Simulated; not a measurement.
The parent structure is Au in the fcc (Cu type) structure (space group Fm-3m, No. 225; a = 4.0834 Å).

Method: PBEsol (PAW; 420 eV plane waves; without spin-orbit coupling).

One change was made to it. Results:

| quantity | base | after |
|---|---|---|
| density | 19.21 g/cm³ | 19.29 g/cm³ |
| shortest interatomic distance | 2.887 Å | 2.884 Å |

Task: Name the change that was made.
A) pressure 1.5 GPa
B) pressure 0.7 GPa
C) pressure 0.3 GPa

Result: B, pressure 0.7 GPa. For comparison, the density in the other runs: pressure 1.5 GPa gives 19.37 g/cm³; pressure 0.3 GPa gives 19.25 g/cm³.

Load acts through the strain it causes; cell and atoms are relaxed under it. No phonon test of stability was made.
